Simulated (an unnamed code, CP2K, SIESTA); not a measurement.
## Code comparison for Al3Sc (P1, 4 atoms in the cell)

Self-consistent single point, at a second geometry (atoms moved at random). First geometry:

```
CELL_PARAMETERS angstrom
      4.07827     0.00000     0.00000
      0.00000     4.07827     0.00000
      0.00000     0.00000     4.07827
ATOMIC_POSITIONS crystal
  Sc 0.00000 0.00000 0.00000
  Al 0.00000 0.50000 0.50000
  Al 0.50000 0.00000 0.50000
  Al 0.50000 0.50000 0.00000
```

Second geometry:
```xyz
4
Lattice="4.0783 0.0000 0.0000 0.0000 4.0783 0.0000 0.0000 0.0000 4.0783" Properties=species:S:1:pos:R:3 pbc="T T T"
Sc    -0.0063     0.0197    -0.0267
Al     0.0852     2.0278     2.0152
Al     2.0373    -0.0348     2.0440
Al     1.9620     2.0656     0.0458
```

Shared settings, as the unnamed code writes them: kpoints.mp_grid.grid = 8 8 8; scf.occupations.method = gaussian; scf.occupations.width = 0.272 eV. Potentials and cutoffs stand in the table.

| code | model | ΔF from the first geometry (meV/atom) | pressure (GPa) | largest force (eV/Å) | cutoff |
|---|---|---|---|---|---|
| CP2K | PBE, GPW, DZVP-MOLOPT-PBE-GTH basis, GTH-PBE potentials (POTENTIAL_UZH) | 17.1 | 2.28 | 0.737 | grid 600 Ry |
| SIESTA | GGA PBE, numerical atomic orbitals DZP, PseudoDojo PBE standard norm-conserving potentials (rewritten from UPF to PSML) | 17.7 | 1.57 | 0.757 | grid 400 Ry |
| unnamed code | PBE, default PAW files | 17.2 | 2.30 | 0.741 | 420 eV |

Size of the force on each atom (eV/Å): Sizes of forces hide their directions.

| code | Sc1 | Al2 | Al3 | Al4 |
|---|---|---|---|---|
| CP2K | 0.344 | 0.612 | 0.269 | 0.737 |
| SIESTA | 0.348 | 0.637 | 0.281 | 0.757 |
| unnamed code | 0.343 | 0.613 | 0.267 | 0.741 |

The spread over the programs that give each value: ΔF from the first geometry within 0.6 meV/atom; pressure within 0.73 GPa; largest force within 0.020 eV/Å.

CP2K and SIESTA use small atom-centred bases, whose incompleteness enters pressures, forces and empty levels differently from a plane-wave cutoff. The unnamed code's pressure is given at a fixed set of plane waves, as the other plane-wave codes print theirs; with its correction for the finite basis it is 2.36 GPa.

The starting cell has typed, rounded lattice constants, without a prior relaxation at this level. Its lattice was rescaled by a random factor within 2.5 % of one. For this run, on top of that: atoms moved at random.

Keys are those of the unnamed code.
